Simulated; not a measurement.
Amorphous zirconia (Zr20O40), 60 atoms at 5.34 g/cm³, one PBE-relaxed geometry, zone centre. Methods: PBE, scalar-relativistic without spin-orbit coupling; r2SCAN, scalar-relativistic without spin-orbit coupling; PBE0, scalar-relativistic without spin-orbit coupling. Plane waves to 420 eV (r2SCAN 500 eV); exact exchange is cut at the cell's faces. At PBE the levels at the filled edge of the gap are localised (band-tail or defect states). All rungs ran without spin polarisation.

A CHGNet melt-quench gave the starting glass, which DFT then relaxed. O atoms were pushed apart under 1.9 Å during the dynamics, to hinder bonds among them. The hot cell started wider than the set density and was brought back towards it in steps. It is the lowest in DFT energy of 2 quenches. It is a model cell: composition and starting density were chosen by hand, and all elements were melted together. No dispersion term was used. Its density started from a set value of 4.91 and ended at 5.34 g/cm³. The quench (nominally 600 K/ps over its main leg) was far faster than any real one, so the model tends to hold more defects than a real film. A cell of this size samples the disorder only roughly. Volume and shape were free in the relaxation. On a 2×2×2 Γ-centred mesh force components of up to 0.12 eV/Å stay, since the relaxation ran on the zone centre alone.

The relaxation ran on the zone centre alone. At PBE the level gap is 3.38 eV on a 2×2×2 Γ-centred mesh, and the spacing at the zone centre alone 3.43 eV.

What zone-centre spacing does r2SCAN give, roughly?

3.89 eV (+0.46 eV against PBE).

What zone-centre spacing does PBE0 give, roughly?

5.75 eV (+2.33 eV against PBE).

The highest filled and the lowest empty state spread over these numbers of atoms (participation numbers): PBE: 5.7 and 19.1; r2SCAN: 5.6 and 18.5; PBE0: 6.1 and 19.4.
